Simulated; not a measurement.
Consider WS2 in the 2H-MoS2 type structure (space group P6_3/mmc, No. 194; a = 3.154 Å, c = 12.137 Å; layered, stacked along the Cartesian z axis). Axes: x lies along a and z along c of the hexagonal cell.

All numbers come from DFT with PBE-D3(BJ), PAW potentials and a 420 eV plane-wave cutoff, spin-orbit coupling left out.

Strains are applied to the cell and any free atomic positions relax; under biaxial strain the out-of-plane vector relaxes too.

One change was made to it. Results:

The pressure (mean of the normal stresses, compression positive) goes from zero to 1.57 GPa; the valence-band top at Γ (three highest levels, from the VBM) becomes 0.00, -1.37, -1.42 eV (base: 0.00, -1.30, -1.42 eV).

Q: What was done to the base?
A) strain tensor (xx, yy, zz, yz, xz, xy) = (−0.44, −1.67, +2.01, −0.42, −0.42, −1.21) %
B) biaxial strain −4.91 %, plane normal [001], relaxed out of plane
C) uniaxial strain ε_xx = −1.42 %

A: C, uniaxial strain ε_xx = −1.42 %. For comparison, the valence-band top at Γ in the other runs: biaxial strain −4.91 %, plane normal [001], relaxed out of plane gives 0.00, -1.16, -1.16 eV; strain tensor (xx, yy, zz, yz, xz, xy) = (−0.44, −1.67, +2.01, −0.42, −0.42, −1.21) % gives 0.00, -1.29, -1.52 eV.

With W present, leaving out spin-orbit coupling can change the band edges. The levels and masses belong to the bands next to the band gap. Whether these cells are dynamically stable was not tested.
